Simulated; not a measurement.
Related cells compared by their step of the vacuum level across the slab (top less bottom).

Cell A: a slab of composition Y9Si40H3 built on Si (diamond, Fd-3m) (111), 52 atoms, hexagonal cell of 6.70 Å (38.9 Å²), symmetry P3 within 0.02 Å, 25.2 Å thick under 16 Å of vacuum, in-plane vectors held at the crystal's; planes from bottom to top: H3 | Si3 × 10 | Y3 | Si5 | Y3 | Si5 | Y3; foreign atoms: three times H bound to 1 Si at 1.51 Å; three times Y bound to 8 Si at 2.94–3.25 Å; three times Y bound to 10 Si at 2.93–3.38 Å; three times Y bound to 5 Si at 2.93–3.08 Å; spin state with PBE: run without spin, k-point mesh 6×6×1.
```xyz
52
Lattice="6.6993 0.0000 0.0000 -3.3497 5.8018 0.0000 0.0000 0.0000 41.4157" Properties=species:S:1:pos:R:3 pbc="T T T"
H     -0.0007     0.0011     8.1422
Si    -0.0002     0.0002     9.6473
Si    -1.1166     1.9339    10.4096
Si    -1.1166     1.9339    12.7749
Si     1.1168     1.9339    13.5633
Si     1.1173     1.9339    15.9316
Si    -0.0007     0.0009    16.7189
Si    -0.0007     0.0009    19.0897
Si    -1.1166     1.9339    19.8729
Si    -1.1166     1.9339    22.2549
Si     1.1148     1.9337    23.0823
H      3.3510     1.9340     8.1422
Si     3.3499     1.9340     9.6473
Si     2.2331     3.8679    10.4085
Si     2.2331     3.8679    12.7740
Si     4.4661     3.8681    13.5633
Si     4.4659     3.8685    15.9316
Si     3.3509     1.9341    16.7189
Si     3.3508     1.9341    19.0897
Si     2.2331     3.8679    19.8641
Si     2.2331     3.8679    22.2428
Si     4.4673     3.8665    23.0823
H     -0.0006     3.8667     8.1422
Si    -0.0001     3.8676     9.6473
Si    -1.1166     5.8018    10.4084
Si    -1.1166     5.8018    12.7738
Si     1.1164     5.8016    13.5633
Si     1.1161     5.8012    15.9316
Si    -0.0004     3.8667    16.7189
Si    -0.0004     3.8669    19.0897
Si    -1.1166     5.8018    19.8635
Si    -1.1166     5.8018    22.2404
Si     1.1173     5.8034    23.0823
Y      0.0425    -0.0605    25.1792
Si     0.7465     1.9400    27.2147
Y      3.2760     1.9273    25.1792
Si     2.2331     3.8679    27.1406
Si    -2.0533     3.5444    27.2147
Y      0.0311     3.9349    25.1792
Si    -1.1166     5.8018    27.1956
Si     1.3068     6.1192    27.2147
Y      0.0023    -0.0309    29.2792
Si    -1.1166     1.9339    31.2771
Si     1.3136     1.5947    31.3984
Y      3.3218     1.9474    29.2792
Si     2.2331     3.8679    31.3209
Si    -2.0379     4.2081    31.3984
Y      0.0256     3.8853    29.2792
Si     0.7243     5.8008    31.3984
Y     -0.2150     0.0061    33.3212
Y      3.4624     2.1171    33.3212
Y      0.1023     3.6786    33.3212
```

Cell B: a slab of composition Y9Si39H3S built on Si (diamond, Fd-3m) (111), with 29 atoms on that crystal's sites, 52 atoms, hexagonal cell of 6.70 Å (38.9 Å²), symmetry P1 within 0.02 Å, 25.0 Å thick under 16 Å of vacuum, in-plane vectors held at the crystal's; planes from bottom to top: H3 | Si3 × 9 | Si2S | Y3 | Si5 | Y3 | Si5 | Y3; foreign atoms: three times H bound to 1 Si at 1.50 Å; Y3S bound through Y to 8 Si at 2.87–3.30 Å, and also through S to Si of the layers below; Y bound to 10 Si at 2.91–3.38 Å; Y bound to 10 Si at 2.92–3.39 Å; Y bound to 10 Si at 2.93–3.37 Å; Y bound to 5 Si at 2.93–3.08 Å and others; spin state with PBE: run without spin, k-point mesh 6×6×1.
```yaml
crystal:
  lattice:
    - [6.69934, 0.00000, 0.00000]
    - [-3.34967, 5.80180, 0.00000]
    - [0.00000, 0.00000, 41.41570]
  atoms:
    - { symbol: H, position: [0.98341, 0.00092, 0.19882] }
    - { symbol: Si, position: [0.98356, 0.99964, 0.23515] }
    - { symbol: Si, position: [0.98375, 0.33262, 0.25375] }
    - { symbol: Si, position: [0.98375, 0.33263, 0.31088] }
    - { symbol: Si, position: [0.31777, 0.33260, 0.32975] }
    - { symbol: Si, position: [0.31814, 0.33263, 0.38700] }
    - { symbol: Si, position: [0.98279, 0.00131, 0.40587] }
    - { symbol: Si, position: [0.98335, 0.00405, 0.46315] }
    - { symbol: Si, position: [0.98884, 0.33271, 0.48569] }
    - { symbol: Si, position: [0.98570, 0.33317, 0.54373] }
    - { symbol: S, position: [0.41909, 0.33155, 0.55879] }
    - { symbol: H, position: [0.65232, 0.33269, 0.19884] }
    - { symbol: Si, position: [0.65078, 0.33263, 0.23517] }
    - { symbol: Si, position: [0.65021, 0.66589, 0.25342] }
    - { symbol: Si, position: [0.65016, 0.66585, 0.31051] }
    - { symbol: Si, position: [0.98363, 0.66673, 0.32963] }
    - { symbol: Si, position: [0.98336, 0.66740, 0.38678] }
    - { symbol: Si, position: [0.65312, 0.33277, 0.40592] }
    - { symbol: Si, position: [0.66042, 0.33281, 0.46323] }
    - { symbol: Si, position: [0.64929, 0.66361, 0.47996] }
    - { symbol: Si, position: [0.67677, 0.68753, 0.53624] }
    - { symbol: Si, position: [0.98828, 0.67181, 0.55659] }
    - { symbol: H, position: [0.31519, 0.66423, 0.19881] }
    - { symbol: Si, position: [0.31655, 0.66558, 0.23515] }
    - { symbol: Si, position: [0.31694, 0.99934, 0.25341] }
    - { symbol: Si, position: [0.31694, 0.99940, 0.31050] }
    - { symbol: Si, position: [0.64951, 0.99856, 0.32963] }
    - { symbol: Si, position: [0.64860, 0.99801, 0.38678] }
    - { symbol: Si, position: [0.31426, 0.66397, 0.40586] }
    - { symbol: Si, position: [0.31214, 0.66116, 0.46314] }
    - { symbol: Si, position: [0.31834, 0.00171, 0.47980] }
    - { symbol: Si, position: [0.32218, 0.97771, 0.53600] }
    - { symbol: Si, position: [0.64945, 0.99458, 0.55653] }
    - { symbol: Y, position: [0.01769, 0.00676, 0.60304] }
    - { symbol: Si, position: [0.29931, 0.33526, 0.65357] }
    - { symbol: Y, position: [0.69403, 0.33235, 0.60637] }
    - { symbol: Si, position: [0.68622, 0.66801, 0.65144] }
    - { symbol: Si, position: [0.02207, 0.61824, 0.65461] }
    - { symbol: Y, position: [0.34311, 0.66327, 0.60315] }
    - { symbol: Si, position: [0.35283, 0.00062, 0.65295] }
    - { symbol: Si, position: [0.74008, 0.04961, 0.65458] }
    - { symbol: Y, position: [0.02001, 0.99502, 0.70371] }
    - { symbol: Si, position: [0.02089, 0.33464, 0.75189] }
    - { symbol: Si, position: [0.35480, 0.27712, 0.75471] }
    - { symbol: Y, position: [0.68362, 0.33630, 0.70363] }
    - { symbol: Si, position: [0.68863, 0.66838, 0.75297] }
    - { symbol: Si, position: [0.08073, 0.72719, 0.75490] }
    - { symbol: Y, position: [0.36086, 0.67128, 0.70374] }
    - { symbol: Si, position: [0.62908, 0.00101, 0.75486] }
    - { symbol: Y, position: [0.98994, 0.00279, 0.80122] }
    - { symbol: Y, position: [0.72056, 0.36631, 0.80122] }
    - { symbol: Y, position: [0.35362, 0.63472, 0.80125] }
```

All numbers come from an electronic-structure code, plane waves with PAW, the program's default PAW set, cutoff 420 eV, 500 eV for r2SCAN. The structures are at rest with PBE, within the held lattices; other levels are single points on them. Neutral cells; Fermi-Dirac smearing of at most 0.10 eV in the solids, energies taken to zero width. The lattices are those relaxed with PBE or held as stated, so at other levels the solids can be strained, which adds to the spread. Larger cells are relaxed from a start prepared with the learned potential CHGNet, on a coarser mesh till forces fall under 0.03 eV/Å, which some starts already meet. The structures are the rest points that the relaxations reached, not proven lowest. A dipole correction acts across the vacuum. The runs are scalar-relativistic, without spin-orbit coupling. A dispersion term ran beside these levels; it doesn't touch the electrons. The step measures the slab's dipole per area along the normal.

Problem. Predict the step of the vacuum level across the slab (top less bottom) (eV) of each cell with r2SCAN.

Solution. 
| cell | r2SCAN |
|---|---|
| A | -0.30 |
| B | -0.30 |

With r2SCAN the two cells agree to the digits shown.

Problem. How do the other levels compare?

Solution. 
```json
[
 {"cell": "A", "PBE": "-0.44"},
 {"cell": "B", "PBE": "-0.41"}
]
```

With PBE the value differs by no more than 0.03 eV between the cells.
